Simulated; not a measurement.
Functionals compared on the (10-10) surface of TiB2 in its 1x1 cell (cut with top plane Ti, bottom plane Ti), outermost plane spacing 0.88 Å in the ideal cut (one of several cuts of this face), with 1 Ti a cell over the bulk's ratio, in the program (plane waves, PAW). The structure was relaxed with PBE; the other rows are single points on it. Cutoff 420 eV (500 eV for r2SCAN).

Slab: 13 atoms, B8Ti5, 10.5 Å thick at the start; k 12x12x1, smearing 0.1 eV, dipole-corrected; all atoms relaxed; held to the start's symmetry, so lower structures may exist; no spin, no spin-orbit, no U. These notes are the PBE run's.

```csv
functional,work function of the top face (eV),rough cost of the single point
PBE,3.67,–
LDA,3.87,very roughly 70 core-seconds
PBEsol,3.73,roughly 70 core-seconds
RPBE,3.54,around 80 core-seconds (rough)
r2SCAN,3.77,very roughly 2.5 core-minutes
```

The program is a quantum-chemistry and plane-wave code.
